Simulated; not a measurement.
Start of a relaxation of MoS2 on SiC-ML (MoS2 trigonal-prismatic (1H); facing atoms over hollows or bridges; SiC-ML a predicted or substrate-bound sheet, here free; layers strained to one cell):

```
CELL_PARAMETERS angstrom
      3.09123     0.00000     0.00000
     -1.54562     2.67709     0.00000
      0.00000     0.00000    24.47000
ATOMIC_POSITIONS crystal
  Si 0.33333 0.66667 0.36780
  C  0.66667 0.33333 0.36780
  S  0.00000 0.00000 0.50470
  Mo 0.66667 0.33333 0.56845
  S  0.00000 0.00000 0.63220
```

Level of theory: PBE+D3(BJ) (plane waves to 420 eV, PAW). Scalar-relativistic, without spin–orbit coupling; the runs are not spin-polarised. Its k-point mesh 12×12×1, Fermi–Dirac width 0.01 eV. A dipole correction is on.

Held fixed: the whole cell; free forces relaxed under 0.012 eV/Å.

Task: What does it relax into, and how much energy is released?

Result: The energy falls by 0.028 eV, and the end has space group P3m1, which the start had and the run cannot lower; the largest move of an atom within the cell is 0.124 Å (Si1).

```
CELL_PARAMETERS angstrom
      3.09123     0.00000     0.00000
     -1.54562     2.67709     0.00000
      0.00000     0.00000    24.47000
ATOMIC_POSITIONS crystal
  Si 0.33333 0.66667 0.37288
  C  0.66667 0.33333 0.37204
  S  0.00000 0.00000 0.50037
  Mo 0.66667 0.33333 0.56536
  S  0.00000 0.00000 0.63030
```
